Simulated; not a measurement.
The parent structure is NbN in the rock salt structure (space group Fm-3m, No. 225; a = 4.422 Å; relaxed with 0.1 eV smearing). Axes: x, y, z lie along the cube axes.

Level of theory: Kohn–Sham DFT with the PBE functional, run with PAW and 420 eV plane waves, no SOC.

One change was made to it. Results:

| quantity | base | after |
|---|---|---|
| energy relative to the base (free energy F) | 0 meV/atom | +20 meV/atom |
| band gap | zero | zero |
| density of states at the Fermi level (0.1 eV broadening) | 0.503 states/eV/atom | 0.518 states/eV/atom |

Problem. What was done to the base? (Uniaxial strain holds the other cell strains at zero; biaxial strain lets the cell relax along the plane normal.)
(A) uniaxial strain ε_zz = −0.47 %
(B) biaxial strain −2.39 %, plane normal [001]
(C) uniaxial strain ε_zz = +3.30 %
(D) isotropic strain −2.43 %

Solution. C, uniaxial strain ε_zz = +3.30 %. For comparison, the energy relative to the base in the other runs: uniaxial strain ε_zz = −0.47 % gives +0.5 meV/atom; isotropic strain −2.43 % gives +60 meV/atom; biaxial strain −2.39 %, plane normal [001] gives +31 meV/atom.

Relaxations can't break the symmetry they start with, and stability was not tested.
